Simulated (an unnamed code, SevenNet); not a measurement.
## L1₀ (CuAu-type) CoPt: properties by level of theory

Reference values: lattice constant a 2.694 Å (measured, temperature not stated, no zero-point or thermal correction, P4/mmm two-atom cell, a_fct/√2; as tabulated in Karoui et al. (2013), arXiv:1204.5845); lattice parameter c 3.707 Å (measured, temperature not stated, no zero-point or thermal correction; as tabulated in Karoui et al. (2013), arXiv:1204.5845).

```csv
level (code),equilibrium lattice constant a (Å),c axis length (Å)
SevenNet-0,2.702,?
SevenNet-l3i5,?,3.728
r²SCAN (unnamed code),?,?
```

Question: Complete the blanks.

Answer: 
- SevenNet-0, c axis length (Å): 3.720
- SevenNet-l3i5, equilibrium lattice constant a (Å): 2.699
- r²SCAN (unnamed code), equilibrium lattice constant a (Å): 2.675
- r²SCAN (unnamed code), c axis length (Å): 3.732

Differences from the reference values (errors of the level alone only where the reference is corrected to a static lattice):

```tsv
level	lattice constant a (%)	lattice parameter c (%)
SevenNet-0	+0.30	+0.35
SevenNet-l3i5	+0.19	+0.57
r²SCAN	-0.71	+0.67
```

Nearest: lattice constant a, not ranked (reference at room or unstated temperature); lattice parameter c, not ranked (reference at room or unstated temperature).

Machine-learned potentials (SevenNet-0, SevenNet-l3i5) are trained on DFT data: a solid inside that data is no test of them.

The unnamed code's density-functional and Hartree–Fock values are scalar-relativistic unless marked +SOC, with PAW data made under PBE.

Spin-polarised runs: r²SCAN (parallel moments).

Differences are worked out from the printed values.

The computed numbers hold no vibrational or temperature effects.
